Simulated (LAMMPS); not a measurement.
Molecular dynamics of a periodic row of edge dislocations in Ni (fcc), 141 Å apart on the (111) plane, under a shear stress of 50 MPa at 300 K (20340 atoms).

All values are model results, not measurements: classical MD, pair style eam/alloy, file NiAlH_jea.eam.alloy (LAMMPS).

| Item | Result |
|---|---|
| dislocation speed | 817 ± 5 m/s |
| drag coefficient τ b / v | 1.5e-5 Pa s |
| cost | very roughly 28 core-minutes |

Potential: file NiAlH_jea.eam.alloy of the LAMMPS distribution; its header cites Moody and Baskes, Modell Sim Mater Sci Eng, 3, 289-307 (1995).

Caution: drag can grow with speed in fast glide, and a run at one stress can't show whether τ b / v equals the low-speed coefficient. Runs at lower stresses would tell.

Uncertainties are statistical and leave out the potential's own error.

```csv
t (ps),shift of top against bottom (Å)
2.000,-0.135
4.000,-0.119
6.000,-0.008
8.000,0.125
10.00,0.361
12.00,0.637
14.00,0.904
16.00,1.18
18.00,1.50
20.00,1.75
22.00,2.03
24.00,2.27
26.00,2.52
28.00,2.79
30.00,3.15
32.00,3.43
34.00,3.80
36.00,4.06
38.00,4.42
40.00,4.77
42.00,5.10
44.00,5.41
46.00,5.71
48.00,5.95
50.00,6.25
52.00,6.51
54.00,6.80
56.00,7.12
58.00,7.37
60.00,7.69
62.00,7.87
64.00,8.22
66.00,8.49
68.00,8.75
70.00,9.02
72.00,9.33
74.00,9.60
76.00,9.93
78.00,10.2
80.00,10.6
82.00,10.9
84.00,11.2
86.00,11.4
88.00,11.7
90.00,11.9
92.00,12.2
94.00,12.5
96.00,12.8
98.00,13.2
100.0,13.5
```
